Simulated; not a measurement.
A frame of ab initio MD of molten Al58O87H2 on monolayer 1H MoS2 (0001), 554 fs into this leg, kinetic temperature 3250 K, at a set volume with crystal atoms held. The leg lasts 0.6 ps and starts with fresh velocities, so the frame isn't in equilibrium. It is a model cell: composition and starting density were chosen by hand.

```
CELL_PARAMETERS angstrom
     12.73860     0.00000     0.00000
      0.00000    11.03200     0.00000
      0.00000     0.00000    19.72919
ATOMIC_POSITIONS crystal
  Mo 0.00000 0.16670 0.09443
  Mo 0.12497 0.41670 0.09443
  Mo 0.00000 0.66670 0.09443
  Mo 0.12497 0.91670 0.09443
  Mo 0.25003 0.16670 0.09443
  Mo 0.37500 0.41670 0.09443
  Mo 0.25003 0.66670 0.09443
  Mo 0.37500 0.91670 0.09443
  Mo 0.49998 0.16670 0.09443
  Mo 0.62503 0.41670 0.09443
  Mo 0.49998 0.66670 0.09443
  Mo 0.62503 0.91670 0.09443
  Mo 0.75000 0.16670 0.09443
  Mo 0.87498 0.41670 0.09443
  Mo 0.75000 0.66670 0.09443
  Mo 0.87498 0.91670 0.09443
  S  0.12497 0.08330 0.01521
  S  0.00000 0.33330 0.01521
  S  0.12497 0.58330 0.01521
  S  0.00000 0.83330 0.01521
  S  0.37500 0.08330 0.01521
  S  0.25003 0.33330 0.01521
  S  0.37500 0.58330 0.01521
  S  0.25003 0.83330 0.01521
  S  0.62503 0.08330 0.01521
  S  0.49998 0.33330 0.01521
  S  0.62503 0.58330 0.01521
  S  0.49998 0.83330 0.01521
  S  0.87498 0.08330 0.01521
  S  0.75000 0.33330 0.01521
  S  0.87498 0.58330 0.01521
  S  0.75000 0.83330 0.01521
  S  0.12497 0.08330 0.17360
  S  0.00000 0.33330 0.17360
  S  0.12497 0.58330 0.17360
  S  0.00000 0.83330 0.17360
  S  0.37500 0.08330 0.17360
  S  0.25003 0.33330 0.17360
  S  0.37500 0.58330 0.17360
  S  0.25003 0.83330 0.17360
  S  0.62503 0.08330 0.17360
  S  0.49998 0.33330 0.17360
  S  0.62503 0.58330 0.17360
  S  0.49998 0.83330 0.17360
  S  0.87498 0.08330 0.17360
  S  0.75000 0.33330 0.17360
  S  0.87498 0.58330 0.17360
  S  0.75000 0.83330 0.17360
  Al 0.32598 0.68173 0.63594
  Al 0.32861 0.58156 0.76964
  Al 0.66627 0.89304 0.34605
  Al 0.86614 0.80534 0.87448
  Al 0.91257 0.25101 0.44922
  Al 0.05655 0.75345 0.79438
  Al 0.75145 0.00443 0.47168
  Al 0.44033 0.12818 0.50752
  Al 0.62246 0.20919 0.77811
  Al 0.50787 0.30571 0.32900
  Al 0.88338 0.69536 0.44475
  Al 0.76439 0.40772 0.37486
  Al 0.61593 0.67553 0.77680
  Al 0.48237 0.43347 0.76291
  Al 0.74549 0.14582 0.33750
  Al 0.98148 0.51186 0.48039
  Al 0.61749 0.01629 0.64702
  Al 0.87226 0.36177 0.71339
  Al 0.64222 0.58761 0.29243
  Al 0.04802 0.00674 0.78150
  Al 0.25955 0.35111 0.35985
  Al 0.92664 0.12747 0.60654
  Al 0.72509 0.77991 0.57623
  Al 0.19271 0.44813 0.63093
  Al 0.71589 0.38412 0.84793
  Al 0.15249 0.21568 0.85795
  Al 0.78374 0.63744 0.71371
  Al 0.65953 0.54609 0.45757
  Al 0.27189 0.79227 0.87321
  Al 0.48060 0.92201 0.81709
  Al 0.26412 0.55738 0.46881
  Al 0.34976 0.94622 0.67446
  Al 0.12745 0.53497 0.32628
  Al 0.10622 0.70806 0.64520
  Al 0.09485 0.75197 0.38015
  Al 0.40208 0.51943 0.32315
  Al 0.83373 0.39138 0.54976
  Al 0.12641 0.17426 0.68129
  Al 0.35496 0.35078 0.52325
  Al 0.86317 0.54411 0.83696
  Al 0.32080 0.80699 0.37781
  Al 0.16981 0.22813 0.51104
  Al 0.98369 0.85039 0.55094
  Al 0.79554 0.91189 0.71477
  Al 0.65946 0.48374 0.64656
  Al 0.96971 0.30793 0.89149
  Al 0.17204 0.05915 0.38598
  Al 0.49326 0.24799 0.65288
  Al 0.39244 0.14263 0.78156
  Al 0.14190 0.98818 0.60880
  Al 0.44003 0.71595 0.51029
  Al 0.28941 0.37266 0.88687
  Al 0.89832 0.60307 0.31668
  Al 0.53852 0.75014 0.39230
  Al 0.54325 0.99025 0.42769
  Al 0.37526 0.09667 0.34204
  Al 0.80707 0.10948 0.83920
  Al 0.97499 0.02427 0.44736
  O  0.49158 0.50052 0.26402
  O  0.74488 0.41695 0.47508
  O  0.94156 0.88101 0.77363
  O  0.55385 0.78928 0.79564
  O  0.17141 0.45121 0.41383
  O  0.48081 0.02605 0.63481
  O  0.50447 0.40735 0.66365
  O  0.94404 0.68240 0.87998
  O  0.75867 0.62737 0.62379
  O  0.47804 0.59982 0.77195
  O  0.75429 0.68745 0.48254
  O  0.56002 0.01682 0.51228
  O  0.26103 0.01489 0.59401
  O  0.87932 0.20711 0.53193
  O  0.66571 0.07080 0.41273
  O  0.37353 0.51580 0.50687
  O  0.62896 0.47921 0.37861
  O  0.49417 0.96080 0.34187
  O  0.17991 0.75620 0.31050
  O  0.76870 0.01707 0.28765
  O  0.45933 0.85224 0.44956
  O  0.87091 0.53502 0.41553
  O  0.54927 0.63301 0.46203
  O  0.96748 0.75437 0.62094
  O  0.73065 0.55143 0.86721
  O  0.63237 0.73498 0.31920
  O  0.45141 0.25615 0.54885
  O  0.43224 0.67084 0.35758
  O  0.33212 0.99067 0.76550
  O  0.13619 0.82933 0.57549
  O  0.91521 0.75293 0.34522
  O  0.23043 0.37709 0.55845
  O  0.55050 0.07389 0.80273
  O  0.27503 0.95477 0.38358
  O  0.34461 0.52723 0.67939
  O  0.00390 0.51815 0.29883
  O  0.22679 0.66256 0.82484
  O  0.10597 0.66621 0.72152
  O  0.18893 0.61643 0.60054
  O  0.76493 0.75916 0.75487
  O  0.12214 0.14959 0.58753
  O  0.07834 0.12836 0.45346
  O  0.41993 0.21210 0.28951
  O  0.85899 0.89567 0.44812
  O  0.32387 0.81399 0.70805
  O  0.86133 0.30256 0.36052
  O  0.27137 0.44521 0.29065
  O  0.96062 0.14135 0.85417
  O  0.63781 0.27481 0.33835
  O  0.58372 0.37526 0.81751
  O  0.93548 0.49130 0.57267
  O  0.00703 0.32904 0.48793
  O  0.65798 0.86775 0.66223
  O  0.89120 0.52622 0.74626
  O  0.07940 0.90290 0.41290
  O  0.30356 0.21075 0.86896
  O  0.97429 0.99511 0.55966
  O  0.95792 0.22825 0.68402
  O  0.89453 0.43499 0.89625
  O  0.71467 0.20486 0.86104
  O  0.06113 0.60344 0.39892
  O  0.62954 0.16270 0.68394
  O  0.07115 0.33877 0.84098
  O  0.44809 0.13728 0.41711
  O  0.16231 0.32706 0.67901
  O  0.46645 0.25688 0.74100
  O  0.69058 0.52633 0.72882
  O  0.02853 0.03611 0.69611
  O  0.78456 0.92743 0.89265
  O  0.40015 0.39655 0.39133
  O  0.17414 0.13742 0.77741
  O  0.84052 0.03313 0.65238
  O  0.42106 0.72583 0.58788
  O  0.24705 0.19723 0.35444
  O  0.97749 0.70371 0.49789
  O  0.88415 0.09789 0.39905
  O  0.73552 0.93999 0.55844
  O  0.35525 0.44227 0.82243
  O  0.39541 0.87293 0.87118
  O  0.65505 0.84488 0.42672
  O  0.14248 0.88580 0.82606
  O  0.74506 0.05434 0.76304
  O  0.81493 0.34776 0.78307
  O  0.27562 0.18796 0.47480
  O  0.78074 0.52887 0.29952
  O  0.75052 0.37381 0.62454
  O  0.24060 0.70838 0.43933
  H  0.95751 0.57813 0.57805
  H  0.82135 0.96937 0.59924
```

Computed with PBE, scalar-relativistic without spin-orbit coupling (plane waves to 420 eV, PAW). Sampling: the zone centre alone; Fermi-Dirac width 0.1 eV; no spin polarisation.

What forces act on the atoms?


```json
[
 {"atom": "Mo1", "Fx": "0.02", "Fy": "-0.14", "Fz": "-0.19"},
 {"atom": "Mo2", "Fx": "0.36", "Fy": "0.02", "Fz": "-0.19"},
 {"atom": "Mo3", "Fx": "-0.17", "Fy": "-0.07", "Fz": "0.05"},
 {"atom": "Mo4", "Fx": "-0.10", "Fy": "-0.16", "Fz": "-0.04"},
 {"atom": "Mo5", "Fx": "0.07", "Fy": "-0.10", "Fz": "0.03"},
 {"atom": "Mo6", "Fx": "-0.02", "Fy": "0.00", "Fz": "0.27"},
 {"atom": "Mo7", "Fx": "-0.03", "Fy": "-0.21", "Fz": "-0.18"},
 {"atom": "Mo8", "Fx": "0.13", "Fy": "-0.09", "Fz": "-0.35"},
 {"atom": "Mo9", "Fx": "-0.07", "Fy": "-0.03", "Fz": "-0.07"},
 {"atom": "Mo10", "Fx": "-0.06", "Fy": "-0.15", "Fz": "0.18"},
 {"atom": "Mo11", "Fx": "-0.10", "Fy": "0.10", "Fz": "0.26"},
 {"atom": "Mo12", "Fx": "0.02", "Fy": "-0.07", "Fz": "0.00"},
 {"atom": "Mo13", "Fx": "-0.02", "Fy": "-0.11", "Fz": "0.00"},
 {"atom": "Mo14", "Fx": "-0.19", "Fy": "0.18", "Fz": "0.11"},
 {"atom": "Mo15", "Fx": "0.19", "Fy": "0.07", "Fz": "0.13"},
 {"atom": "Mo16", "Fx": "-0.08", "Fy": "-0.01", "Fz": "0.02"},
 {"atom": "S17", "Fx": "-0.07", "Fy": "0.19", "Fz": "-0.34"},
 {"atom": "S18", "Fx": "-0.14", "Fy": "-0.49", "Fz": "-0.01"},
 {"atom": "S19", "Fx": "0.06", "Fy": "0.09", "Fz": "-0.10"},
 {"atom": "S20", "Fx": "-0.13", "Fy": "0.04", "Fz": "-0.06"},
 {"atom": "S21", "Fx": "0.13", "Fy": "-0.08", "Fz": "0.00"},
 {"atom": "S22", "Fx": "0.09", "Fy": "0.25", "Fz": "-0.07"},
 {"atom": "S23", "Fx": "-0.04", "Fy": "0.03", "Fz": "-0.25"},
 {"atom": "S24", "Fx": "0.04", "Fy": "-0.26", "Fz": "-0.64"},
 {"atom": "S25", "Fx": "0.00", "Fy": "0.00", "Fz": "-0.06"},
 {"atom": "S26", "Fx": "0.06", "Fy": "-0.01", "Fz": "-0.15"},
 {"atom": "S27", "Fx": "-0.04", "Fy": "0.07", "Fz": "0.04"},
 {"atom": "S28", "Fx": "0.11", "Fy": "0.04", "Fz": "0.04"},
 {"atom": "S29", "Fx": "-0.08", "Fy": "0.00", "Fz": "0.04"},
 {"atom": "S30", "Fx": "-0.09", "Fy": "0.06", "Fz": "0.02"},
 {"atom": "S31", "Fx": "-0.09", "Fy": "0.08", "Fz": "0.34"},
 {"atom": "S32", "Fx": "-0.01", "Fy": "-0.18", "Fz": "0.25"},
 {"atom": "S33", "Fx": "0.02", "Fy": "-0.02", "Fz": "0.15"},
 {"atom": "S34", "Fx": "0.00", "Fy": "0.00", "Fz": "0.06"},
 {"atom": "S35", "Fx": "0.14", "Fy": "0.02", "Fz": "-0.05"},
 {"atom": "S36", "Fx": "0.04", "Fy": "0.07", "Fz": "0.11"},
 {"atom": "S37", "Fx": "-0.10", "Fy": "-0.21", "Fz": "-0.15"},
 {"atom": "S38", "Fx": "-0.08", "Fy": "-0.33", "Fz": "-0.45"},
 {"atom": "S39", "Fx": "-0.40", "Fy": "0.32", "Fz": "-0.71"},
 {"atom": "S40", "Fx": "0.03", "Fy": "0.07", "Fz": "-0.05"},
 {"atom": "S41", "Fx": "-0.05", "Fy": "0.06", "Fz": "0.01"},
 {"atom": "S42", "Fx": "0.12", "Fy": "-0.32", "Fz": "-0.75"},
 {"atom": "S43", "Fx": "0.37", "Fy": "0.26", "Fz": "-0.96"},
 {"atom": "S44", "Fx": "-0.08", "Fy": "0.10", "Fz": "0.02"},
 {"atom": "S45", "Fx": "0.09", "Fy": "0.01", "Fz": "-0.03"},
 {"atom": "S46", "Fx": "0.08", "Fy": "-0.09", "Fz": "-0.03"},
 {"atom": "S47", "Fx": "0.26", "Fy": "0.25", "Fz": "-0.46"},
 {"atom": "S48", "Fx": "0.08", "Fy": "0.08", "Fz": "0.01"},
 {"atom": "Al49", "Fx": "-2.14", "Fy": "-1.21", "Fz": "3.97"},
 {"atom": "Al50", "Fx": "0.13", "Fy": "0.91", "Fz": "1.09"},
 {"atom": "Al51", "Fx": "2.78", "Fy": "2.12", "Fz": "-4.54"},
 {"atom": "Al52", "Fx": "-1.55", "Fy": "3.64", "Fz": "-1.14"},
 {"atom": "Al53", "Fx": "-0.77", "Fy": "-2.35", "Fz": "-4.95"},
 {"atom": "Al54", "Fx": "1.29", "Fy": "0.46", "Fz": "-0.49"},
 {"atom": "Al55", "Fx": "0.82", "Fy": "-3.27", "Fz": "-0.11"},
 {"atom": "Al56", "Fx": "0.56", "Fy": "-4.46", "Fz": "-2.28"},
 {"atom": "Al57", "Fx": "0.24", "Fy": "-2.82", "Fz": "0.33"},
 {"atom": "Al58", "Fx": "-0.41", "Fy": "0.59", "Fz": "0.97"},
 {"atom": "Al59", "Fx": "-5.37", "Fy": "3.58", "Fz": "-5.30"},
 {"atom": "Al60", "Fx": "-1.12", "Fy": "1.52", "Fz": "-0.95"},
 {"atom": "Al61", "Fx": "0.96", "Fy": "-5.43", "Fz": "-0.34"},
 {"atom": "Al62", "Fx": "0.10", "Fy": "-0.21", "Fz": "-0.08"},
 {"atom": "Al63", "Fx": "-0.10", "Fy": "0.59", "Fz": "1.70"},
 {"atom": "Al64", "Fx": "1.90", "Fy": "-0.35", "Fz": "-3.19"},
 {"atom": "Al65", "Fx": "-0.49", "Fy": "0.25", "Fz": "-0.61"},
 {"atom": "Al66", "Fx": "3.12", "Fy": "-0.50", "Fz": "-4.29"},
 {"atom": "Al67", "Fx": "0.12", "Fy": "-3.00", "Fz": "1.00"},
 {"atom": "Al68", "Fx": "0.98", "Fy": "-0.12", "Fz": "1.33"},
 {"atom": "Al69", "Fx": "1.56", "Fy": "-0.34", "Fz": "1.98"},
 {"atom": "Al70", "Fx": "1.03", "Fy": "0.51", "Fz": "2.04"},
 {"atom": "Al71", "Fx": "0.29", "Fy": "-1.18", "Fz": "-0.46"},
 {"atom": "Al72", "Fx": "1.71", "Fy": "1.54", "Fz": "1.91"},
 {"atom": "Al73", "Fx": "0.66", "Fy": "-0.01", "Fz": "0.02"},
 {"atom": "Al74", "Fx": "1.20", "Fy": "-1.73", "Fz": "-3.21"},
 {"atom": "Al75", "Fx": "4.67", "Fy": "-4.87", "Fz": "-3.84"},
 {"atom": "Al76", "Fx": "1.90", "Fy": "1.40", "Fz": "0.36"},
 {"atom": "Al77", "Fx": "0.09", "Fy": "1.88", "Fz": "-2.33"},
 {"atom": "Al78", "Fx": "2.95", "Fy": "0.48", "Fz": "-2.78"},
 {"atom": "Al79", "Fx": "-3.99", "Fy": "0.98", "Fz": "-2.65"},
 {"atom": "Al80", "Fx": "1.11", "Fy": "3.89", "Fz": "-2.19"},
 {"atom": "Al81", "Fx": "1.09", "Fy": "0.74", "Fz": "1.02"},
 {"atom": "Al82", "Fx": "-3.59", "Fy": "4.53", "Fz": "-5.56"},
 {"atom": "Al83", "Fx": "-1.04", "Fy": "2.06", "Fz": "0.45"},
 {"atom": "Al84", "Fx": "-2.07", "Fy": "0.85", "Fz": "1.86"},
 {"atom": "Al85", "Fx": "-2.46", "Fy": "-2.00", "Fz": "0.66"},
 {"atom": "Al86", "Fx": "-2.37", "Fy": "2.39", "Fz": "2.23"},
 {"atom": "Al87", "Fx": "-0.75", "Fy": "1.91", "Fz": "-1.92"},
 {"atom": "Al88", "Fx": "1.20", "Fy": "0.13", "Fz": "1.00"},
 {"atom": "Al89", "Fx": "-0.82", "Fy": "-2.21", "Fz": "0.37"},
 {"atom": "Al90", "Fx": "-6.27", "Fy": "0.31", "Fz": "2.87"},
 {"atom": "Al91", "Fx": "1.83", "Fy": "-6.76", "Fz": "-0.51"},
 {"atom": "Al92", "Fx": "-0.53", "Fy": "2.61", "Fz": "1.85"},
 {"atom": "Al93", "Fx": "-1.05", "Fy": "-0.35", "Fz": "0.03"},
 {"atom": "Al94", "Fx": "-1.50", "Fy": "-0.89", "Fz": "-0.40"},
 {"atom": "Al95", "Fx": "-0.82", "Fy": "-0.15", "Fz": "2.60"},
 {"atom": "Al96", "Fx": "2.46", "Fy": "-1.47", "Fz": "-0.96"},
 {"atom": "Al97", "Fx": "-0.86", "Fy": "-1.90", "Fz": "2.32"},
 {"atom": "Al98", "Fx": "-5.38", "Fy": "-2.61", "Fz": "-1.39"},
 {"atom": "Al99", "Fx": "2.43", "Fy": "-0.45", "Fz": "-6.81"},
 {"atom": "Al100", "Fx": "0.84", "Fy": "-0.44", "Fz": "0.29"},
 {"atom": "Al101", "Fx": "0.27", "Fy": "0.53", "Fz": "1.16"},
 {"atom": "Al102", "Fx": "0.95", "Fy": "-0.29", "Fz": "1.34"},
 {"atom": "Al103", "Fx": "-1.37", "Fy": "0.49", "Fz": "-0.48"},
 {"atom": "Al104", "Fx": "1.18", "Fy": "-0.50", "Fz": "1.45"},
 {"atom": "Al105", "Fx": "2.29", "Fy": "-4.46", "Fz": "-1.06"},
 {"atom": "Al106", "Fx": "0.02", "Fy": "-5.23", "Fz": "-0.49"},
 {"atom": "O107", "Fx": "3.61", "Fy": "-0.93", "Fz": "0.86"},
 {"atom": "O108", "Fx": "0.18", "Fy": "-1.15", "Fz": "2.21"},
 {"atom": "O109", "Fx": "0.75", "Fy": "-1.00", "Fz": "1.74"},
 {"atom": "O110", "Fx": "-2.51", "Fy": "7.63", "Fz": "1.90"},
 {"atom": "O111", "Fx": "3.80", "Fy": "-1.61", "Fz": "-0.16"},
 {"atom": "O112", "Fx": "-2.60", "Fy": "0.58", "Fz": "1.35"},
 {"atom": "O113", "Fx": "3.50", "Fy": "1.41", "Fz": "-0.79"},
 {"atom": "O114", "Fx": "0.58", "Fy": "-1.08", "Fz": "-2.76"},
 {"atom": "O115", "Fx": "-1.97", "Fy": "1.41", "Fz": "-0.87"},
 {"atom": "O116", "Fx": "0.36", "Fy": "-2.03", "Fz": "-0.50"},
 {"atom": "O117", "Fx": "-1.22", "Fy": "-1.29", "Fz": "2.36"},
 {"atom": "O118", "Fx": "-2.13", "Fy": "2.48", "Fz": "2.09"},
 {"atom": "O119", "Fx": "7.96", "Fy": "-0.43", "Fz": "2.85"},
 {"atom": "O120", "Fx": "-2.84", "Fy": "0.33", "Fz": "1.74"},
 {"atom": "O121", "Fx": "2.19", "Fy": "1.01", "Fz": "-1.81"},
 {"atom": "O122", "Fx": "1.22", "Fy": "-0.64", "Fz": "1.27"},
 {"atom": "O123", "Fx": "0.84", "Fy": "1.98", "Fz": "-0.93"},
 {"atom": "O124", "Fx": "1.09", "Fy": "-0.91", "Fz": "-0.73"},
 {"atom": "O125", "Fx": "1.33", "Fy": "-1.42", "Fz": "0.84"},
 {"atom": "O126", "Fx": "-2.42", "Fy": "-1.10", "Fz": "1.42"},
 {"atom": "O127", "Fx": "-2.67", "Fy": "-3.44", "Fz": "0.46"},
 {"atom": "O128", "Fx": "1.42", "Fy": "0.31", "Fz": "0.52"},
 {"atom": "O129", "Fx": "-2.06", "Fy": "1.82", "Fz": "1.96"},
 {"atom": "O130", "Fx": "-0.86", "Fy": "-0.76", "Fz": "1.70"},
 {"atom": "O131", "Fx": "-0.44", "Fy": "-0.16", "Fz": "-1.74"},
 {"atom": "O132", "Fx": "-0.50", "Fy": "1.25", "Fz": "0.05"},
 {"atom": "O133", "Fx": "1.36", "Fy": "2.16", "Fz": "4.13"},
 {"atom": "O134", "Fx": "-3.16", "Fy": "0.55", "Fz": "-0.75"},
 {"atom": "O135", "Fx": "3.42", "Fy": "3.66", "Fz": "-0.86"},
 {"atom": "O136", "Fx": "-1.12", "Fy": "1.81", "Fz": "1.68"},
 {"atom": "O137", "Fx": "-0.04", "Fy": "-1.50", "Fz": "1.15"},
 {"atom": "O138", "Fx": "-0.28", "Fy": "-1.42", "Fz": "-2.42"},
 {"atom": "O139", "Fx": "-4.11", "Fy": "-1.08", "Fz": "0.84"},
 {"atom": "O140", "Fx": "1.52", "Fy": "2.37", "Fz": "-1.69"},
 {"atom": "O141", "Fx": "-3.20", "Fy": "1.73", "Fz": "0.72"},
 {"atom": "O142", "Fx": "0.57", "Fy": "-1.88", "Fz": "-3.02"},
 {"atom": "O143", "Fx": "2.03", "Fy": "0.22", "Fz": "0.85"},
 {"atom": "O144", "Fx": "-1.01", "Fy": "-0.19", "Fz": "5.71"},
 {"atom": "O145", "Fx": "1.83", "Fy": "-3.08", "Fz": "-0.18"},
 {"atom": "O146", "Fx": "-0.81", "Fy": "2.91", "Fz": "2.68"},
 {"atom": "O147", "Fx": "-1.64", "Fy": "0.91", "Fz": "0.83"},
 {"atom": "O148", "Fx": "1.84", "Fy": "0.35", "Fz": "-1.27"},
 {"atom": "O149", "Fx": "0.38", "Fy": "-0.02", "Fz": "-0.52"},
 {"atom": "O150", "Fx": "1.18", "Fy": "0.96", "Fz": "2.26"},
 {"atom": "O151", "Fx": "-0.97", "Fy": "-6.34", "Fz": "-2.58"},
 {"atom": "O152", "Fx": "-1.04", "Fy": "-0.89", "Fz": "1.45"},
 {"atom": "O153", "Fx": "-1.25", "Fy": "2.87", "Fz": "0.71"},
 {"atom": "O154", "Fx": "-1.46", "Fy": "0.00", "Fz": "0.20"},
 {"atom": "O155", "Fx": "3.04", "Fy": "-1.62", "Fz": "-0.63"},
 {"atom": "O156", "Fx": "0.88", "Fy": "-1.68", "Fz": "-0.91"},
 {"atom": "O157", "Fx": "1.51", "Fy": "0.88", "Fz": "-1.23"},
 {"atom": "O158", "Fx": "2.10", "Fy": "5.54", "Fz": "-0.10"},
 {"atom": "O159", "Fx": "2.08", "Fy": "-1.05", "Fz": "-0.10"},
 {"atom": "O160", "Fx": "0.10", "Fy": "2.45", "Fz": "-0.99"},
 {"atom": "O161", "Fx": "-0.63", "Fy": "2.58", "Fz": "0.06"},
 {"atom": "O162", "Fx": "-0.33", "Fy": "0.97", "Fz": "-0.56"},
 {"atom": "O163", "Fx": "0.50", "Fy": "3.63", "Fz": "-1.39"},
 {"atom": "O164", "Fx": "-1.57", "Fy": "2.85", "Fz": "-1.50"},
 {"atom": "O165", "Fx": "-0.21", "Fy": "-1.14", "Fz": "0.30"},
 {"atom": "O166", "Fx": "-2.54", "Fy": "4.07", "Fz": "0.79"},
 {"atom": "O167", "Fx": "-0.11", "Fy": "0.68", "Fz": "2.07"},
 {"atom": "O168", "Fx": "-1.49", "Fy": "2.32", "Fz": "-1.02"},
 {"atom": "O169", "Fx": "2.84", "Fy": "0.35", "Fz": "0.23"},
 {"atom": "O170", "Fx": "0.66", "Fy": "-0.78", "Fz": "1.16"},
 {"atom": "O171", "Fx": "0.22", "Fy": "0.62", "Fz": "0.66"},
 {"atom": "O172", "Fx": "-2.40", "Fy": "-0.43", "Fz": "0.88"},
 {"atom": "O173", "Fx": "-2.90", "Fy": "1.72", "Fz": "1.27"},
 {"atom": "O174", "Fx": "4.21", "Fy": "-0.24", "Fz": "-2.54"},
 {"atom": "O175", "Fx": "1.62", "Fy": "0.20", "Fz": "-0.89"},
 {"atom": "O176", "Fx": "-0.05", "Fy": "-0.16", "Fz": "-1.90"},
 {"atom": "O177", "Fx": "-2.55", "Fy": "-0.38", "Fz": "-0.59"},
 {"atom": "O178", "Fx": "-1.75", "Fy": "-3.35", "Fz": "-2.08"},
 {"atom": "O179", "Fx": "1.17", "Fy": "1.20", "Fz": "2.55"},
 {"atom": "O180", "Fx": "-1.80", "Fy": "-3.57", "Fz": "-1.13"},
 {"atom": "O181", "Fx": "3.14", "Fy": "-0.80", "Fz": "2.74"},
 {"atom": "O182", "Fx": "-1.07", "Fy": "2.38", "Fz": "1.63"},
 {"atom": "O183", "Fx": "1.25", "Fy": "0.33", "Fz": "-0.84"},
 {"atom": "O184", "Fx": "0.42", "Fy": "0.83", "Fz": "-1.80"},
 {"atom": "O185", "Fx": "-4.22", "Fy": "-2.17", "Fz": "3.16"},
 {"atom": "O186", "Fx": "-1.84", "Fy": "1.17", "Fz": "0.03"},
 {"atom": "O187", "Fx": "-1.67", "Fy": "-1.19", "Fz": "0.07"},
 {"atom": "O188", "Fx": "1.92", "Fy": "-1.48", "Fz": "0.88"},
 {"atom": "O189", "Fx": "-4.01", "Fy": "-2.04", "Fz": "4.80"},
 {"atom": "O190", "Fx": "5.31", "Fy": "0.62", "Fz": "0.66"},
 {"atom": "O191", "Fx": "-2.29", "Fy": "-0.18", "Fz": "-0.22"},
 {"atom": "O192", "Fx": "1.85", "Fy": "-0.04", "Fz": "-0.38"},
 {"atom": "O193", "Fx": "2.13", "Fy": "-0.30", "Fz": "0.32"},
 {"atom": "H194", "Fx": "-1.35", "Fy": "0.56", "Fz": "1.13"},
 {"atom": "H195", "Fx": "-1.02", "Fy": "1.63", "Fz": "1.74"}
]
```
(forces in eV/Å)
